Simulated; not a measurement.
Functionals compared on Cl on the 1x1 (111) surface of ceria (cut with top plane O), one in a 2x2 cell, started at the site 'top O', in the program (plane waves, PAW). The structure was relaxed with PBE; the other rows are single points on it, each with its references at the same level. Cutoff 420 eV (500 eV for r2SCAN). The points keep PBE's geometry, so the relaxation of a polaron and the settling of charge on one site are left out.

Host crystal: ceria, with a band gap (PBE, scalar-relativistic without spin-orbit coupling).

Slab: 37 atoms, 7.8 Å thick at the start under the adsorbate (thin: gaps and levels are the slab's own); k 3x3x1, smearing 0.01 eV, dipole-corrected; 16 atoms held, the rest relaxed; start symmetry kept, larger cells not searched; spin-polarised, ending with about 1.0 μB a cell (one unpaired electron); orders that need a larger cell were not tried, no spin-orbit, no U, no dispersion correction. The slab shows no gap over 0.04 eV on its mesh. It is one chosen start, not shown to be the lowest state of the adsorbate. These notes are the PBE run's. r2SCAN: The program's check for a lower electronic state was not made. Adsorption energies are against ½ Cl2(g). A negative adsorption energy means that the adsorbate is more stable on the surface than in its reference.

```
functional  adsorption energy (eV)
----------  ----------------------
PBE                           0.72
RPBE                          0.78
r2SCAN                        0.62
```

The program is a code for electronic structure.
